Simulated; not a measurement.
**BeTe: response to strain**

Consider BeTe in the zinc blende structure (space group F-43m, No. 216; a = 5.6638 Å). Axes: x, y, z lie along the cube axes.

Strains are applied to the cell and any free atomic positions relax; under biaxial strain the out-of-plane vector relaxes too.

The values are results of PBE (PAW, without spin-orbit coupling), earlier PAW set, not measurements.

```tsv
biaxial strain, plane normal [001], relaxed out of plane (%)	band gap (eV)
-4.29	1.56
-2.42	1.78
-1.04	?
0	2.03
```

Question: Fit E_g = E₀ + Dε (ε in %) to the rows shown and predict the withheld row.

Answer: Least squares on the printed values gives E₀ = 2.03 eV, D = 109 meV per % of strain (largest residual 0.01 eV); this predicts 1.92 eV, and the run gives 1.92 eV, in agreement.

With Te present, leaving out spin-orbit coupling can change the band edges. No phonon test of stability was made.
